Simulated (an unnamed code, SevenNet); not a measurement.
Elastic constant C44 (GPa) of solids drawn from the class of intermetallic compounds, at two levels: the machine-learned potential SevenNet-l3i5 (trained on PBE and PBE+U data), and r²SCAN (unnamed code, plane waves, PAW).

| solid | SevenNet-l3i5 | r²SCAN |
|---|---|---|
| fluorite PtAl₂ | 17.5 | 50.2 |
| L1₂ (Cu3Au-type) Pt₃Ti | 81.1 | 147 |
| L1₀ (CuAu-type) TiAl | 62.7 | 124 |
| CsCl-type PdIn | 23.4 | 56.0 |
| CsCl-type RuAl | 51.0 | 137 |
| L1₀ (CuAu-type) CuAu | 50.7 | ? |
| fluorite AuAl₂ | 25.3 | 56.4 |
| L1₂ (Cu3Au-type) Al₃Sc | 30.2 | 81.6 |

Problem. Estimate the withheld r²SCAN value from the other rows.

Solution. One way: carry over the typical ratio. The ratios r²SCAN / SevenNet-l3i5 of the other rows, sorted from smallest to largest: 1.813, 1.978, 2.229, 2.393, 2.686, 2.702, 2.869; median 2.393. L1₀ (CuAu-type) CuAu: 50.7 × 2.393 = 121 GPa; the run gives 65.5 GPa. The ratios spread from 1.813 to 2.869, so such an estimate is rough. L1₀ (CuAu-type) CuAu lies outside that spread.

Over all 8 rows r²SCAN is the larger in 8.

The unnamed code's runs of these crystals have no spin polarisation. Magnetic states weren't tried.

Spin–orbit coupling is left out, also for the solids with elements from indium on (fluorite PtAl2, L1₂ (Cu3Au-type) Pt3Ti, CsCl-type PdIn, L1₀ (CuAu-type) CuAu, fluorite AuAl2); its size isn't shown.

Each level is taken at its own relaxed cell. The unnamed code's density-functional and Hartree–Fock values are scalar-relativistic unless marked +SOC, with PAW data made under PBE.
